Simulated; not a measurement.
The parent structure is ZnS in the zinc blende structure (space group F-43m, No. 216; a = 5.357 Å). Axes: x, y, z lie along the cube axes.

Method: PBEsol (plane waves to 420 eV, PAW, no SOC).

Before the change:

```
Quantity                             Value
---------------------  -------------------
Pressure                         -0.01 GPa
Band gap                           2.09 eV
Valence-band top at Γ  0.00, 0.00, 0.00 eV
Volume per atom                   19.21 Å³
```

Perturbation: compressive biaxial strain of 2.50 % in the plane normal to [111], as in epitaxy on a mismatched substrate; the out-of-plane cell vector and the atoms relax.

### Question
How does this affect the pressure?

### Answer
The pressure (mean of the normal stresses, compression positive) grows by 2.84 GPa to 2.83 GPa.

### Question
What happens to the band gap?

### Answer
The band gap increases by 0.01 eV to 2.10 eV.

### Question
What happens to the valence-band top at Γ?

### Answer
The valence-band top at Γ (three highest levels, from the VBM) goes from 0.00, 0.00, 0.00 eV to 0.00, 0.00, -0.27 eV.

### Question
How does this affect the volume per atom?

### Answer
The volume per atom drops by 0.64 Å³ to 18.57 Å³.

No phonon test of stability was made.

The program is a first-principles code.
